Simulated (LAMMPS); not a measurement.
Size series of Si (diamond structure), shape sphere, heated in steps at 2.5e+12 K/s, fast enough to overshoot.

All values are model results, not measurements: classical MD, pair style sw, file Si.sw; code LAMMPS.

```json
[
 {"atoms": "87", "melting temperature": "-"},
 {"atoms": "175", "melting temperature": "-"},
 {"atoms": "705", "melting temperature": "about 1490 K (steps of 51 K)"},
 {"atoms": "1683", "melting temperature": "about 1590 K (steps of 51 K)"}
]
```

Caution (rows 87; 175): the potential energy dips on heating as the particle rearranges, so no melting point is read from it.
